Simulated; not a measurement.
## SnS under a change: 5 layers

Take SnS in the rock salt structure (space group Fm-3m, No. 225; a = 5.744 Å) as the base. Axes: x, y, z lie along the cube axes in the base; in the slab's structure below, z still does, while x and y lie along the cube's face diagonals.

Now apply this change: a free-standing slab of 5 layers (10 atoms, 2 a layer) is cut normal to the z axis, with 15 Å of vacuum and the in-plane cell held at bulk.

Calculations: Kohn–Sham DFT with the PBEsol functional, run with PAW and 420 eV plane waves, no spin-orbit coupling. Γ-centred 8×8×1 mesh, Fermi–Dirac width 0.05 eV, for the changed cell.

| quantity | base | changed | shift |
|---|---|---|---|
| layer's space group (with vacuum) | – | P4/mmm (No. 123) | – |
| band gap (uncertain: the edges found look like a band crossing or inverted bands; the base alone) | 0.30 eV | about 0.006 eV on the 8×8×1 mesh alone, so closed or nearly closed | – |
| excess energy per area of both faces (slab less bulk energy over the cell's area: twice a surface energy) (uncertain by up to 0.10 J/m²) | – | 0.5 J/m² | – |
| thickness between the outermost nuclei | – | 11.33 Å | – |
| change of the spacing d12 from its bulk value of 2.872 Å | – | -6.6 % | – |
| change of the spacing d23 from its bulk value of 2.872 Å | – | +2.9 % | – |

Final structure:

```xyz
10
Lattice="4.0614 0.0000 0.0000 0.0000 4.0614 0.0000 0.0000 0.0000 26.4874" Properties=species:S:1:pos:R:3 pbc="T T T"
Sn     3.0461     1.0154     7.5798
S      1.0154    -1.0154     7.6330
Sn     5.0768    -1.0154    10.3081
S      3.0461    -3.0461    10.2709
Sn     7.1075    -3.0461    13.2437
S      5.0768    -5.0768    13.2437
Sn     9.1382    -5.0768    16.1793
S      7.1075    -7.1075    16.2166
Sn    11.1689    -7.1075    18.9076
S      9.1382    -9.1382    18.8544
```

The excess energy carries the mismatch between the slab's and the bulk's meshes. Whether these cells are dynamically stable was not tested. All final runs are without spin polarisation. The zero or small gap of SnS can change with the level of theory.
